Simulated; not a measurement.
**AlP: point defects**

The parent structure is a 16-atom supercell of AlP in the zinc blende structure (space group F-43m, No. 216; a = 5.507 Å) at its relaxed geometry.

One neutral defect a cell, atoms relaxed at fixed cell.

The values are results of PBE, scalar-relativistic without spin-orbit coupling, earlier PAW set, not measurements.

| change | pressure | largest displacement of a host atom from its site in the perfect cell |
|---|---|---|
| perfect supercell | 0.0 GPa | – |
| N on a P site (arrangement A) | -5.8 GPa | 0.26 Å |
| Co on a P site (arrangement A) | -0.2 GPa | 0.02 Å |
| Co on a P site (arrangement B) | -0.2 GPa | 0.02 Å |
| N on a P site (arrangement B) | -5.8 GPa | 0.26 Å |

The magnetic state is the one reached from the starting moments; the real material's order can differ, and small cells can't hold many antiferromagnetic ones. In so small a cell the defect repeats every few ångströms: this is an ordered compound, not a dilute defect. Starting moments died away, wholly or in part, for N on a P site and Co on a P site; another magnetic solution may exist.
